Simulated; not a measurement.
System: rutile ZnF₂. Method: r²SCAN (plane waves, PAW).

Numerical settings: plane-wave cutoff 500 eV, 6×10×1 k mesh (along the axes of the cell as run), gaussian smearing 0.02 eV, scalar-relativistic PAW data made under PBE.

What does this level give for the surface energy of the (100) face and ionisation potential of the slab?


- surface energy of the (100) face = 0.65 J/m²
- ionisation potential of the slab = 9.00 eV

The slab of 18 atoms is relaxed and unreconstructed.

Static lattice: no zero-point or thermal effects.

Computing time: around 11 core-minutes (rough).
